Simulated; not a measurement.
## HfS2, response to strain

The reference is HfS2 in the CdI2 type structure (space group P-3m1, No. 164; a = 3.606 Å, c = 5.768 Å; layered, stacked along the Cartesian z axis). Axes: x lies along a and z along c of the hexagonal cell.

Strains are applied to the cell and any free atomic positions relax; under biaxial strain the out-of-plane vector relaxes too.

Method: PBE-D3(BJ), PAW, 420 eV (without spin-orbit coupling).

Before the change:

The band gap comes out as 0.85 eV.

The aim is a band gap between 0.97 eV and 1.04 eV. Which of these changes reaches it?
(A) uniaxial strain ε_yy = +0.24 %
(B) isotropic strain +1.16 %
(C) biaxial strain −4.02 %, plane normal [001], relaxed out of plane

B, isotropic strain +1.16 %. It gives 1.00 eV; uniaxial strain ε_yy = +0.24 % gives 0.86 eV; biaxial strain −4.02 %, plane normal [001], relaxed out of plane gives 0.37 eV. Changes not listed may reach it too

Spin-orbit coupling, missing from the scalar runs, can matter with Hf. Whether these cells are dynamically stable was not tested.
